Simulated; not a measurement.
By hand: energy of configuration A over configuration B

This concerns the energy of configuration A over configuration B. The value is E(A) − E(B).

A: a slab of IrO2 (rutile, P4₂/mnm) cut along (110), 41 atoms, rectangular cell of 6.36 × 6.41 Å (40.7 Å²), symmetry P1 within 0.02 Å, 10.2 Å thick under 16 Å of vacuum, in-plane vectors held at the crystal's; planes from bottom to top: O2 | Ir4O4 | O2 × 2 | Ir4O4 | O2 × 2 | Ir4O4 | O2 | CH4, its two faces unlike (dipole correction applied); added, foreign or displaced atoms, above the top plane: CH3 bound through C to 1 Ir at 2.07 Å; H bound to 1 O at 0.98 Å; partly filled levels (a metallic host or states in the gap) with PBE; spin state with PBE: run without spin.

B: a slab of IrO2 (rutile, P4₂/mnm) cut along (110), 41 atoms, rectangular cell of 6.36 × 6.41 Å (40.7 Å²), symmetry Pmm2 within 0.02 Å, 10.8 Å thick under 16 Å of vacuum, in-plane vectors held at the crystal's; planes from bottom to top: O2 | Ir4O4 | O2 × 2 | Ir4O4 | O2 × 2 | Ir4O4 | O2 | H2 | C | H2, its two faces unlike (dipole correction applied); added, foreign or displaced atoms, above the top plane: CH4 bound through C to 1 Ir at 2.63 Å; partly filled levels (a metallic host or states in the gap) with PBE; spin state with PBE: run without spin.

The program with PAW potentials; structures come from PBE relaxations, nuclei static, no net charge. The program runs with its default PAW set. Other levels take these structures. The lattices are those relaxed with PBE, so at other levels the solids can be strained, which adds to the spread. Larger cells are relaxed from a start prepared with the learned potential CHGNet, on a coarser mesh till forces fall under 0.03 eV/Å, which some starts already meet. A dispersion term (D3(BJ), or D4 for r2SCAN) was computed beside these levels and is taken off wherever the name lacks it. Spin-orbit coupling is left out. No Hubbard U is applied. Cell B has symmetry Pmm2 within 0.02 Å and got no random move, so less symmetric positions, which may lie lower, weren't tried.

Total energies of the cells in eV, at zero smearing width. They compare only within one column; the weights balance every element.

| cell | atoms | weight | PBE | PBE+D3(BJ) |
|---|---|---|---|---|
| A: IrO2(110) slab with CH3 + H | 41 | +1 | -157121.31061 | -157128.51311 |
| B: IrO2(110) slab with CH4 | 41 | −1 | -157120.00787 | -157127.17581 |

PBE: (-157121.31061) − (-157120.00787) = -1.303 eV.

PBE+D3(BJ): (-157128.51311) − (-157127.17581) = -1.337 eV.
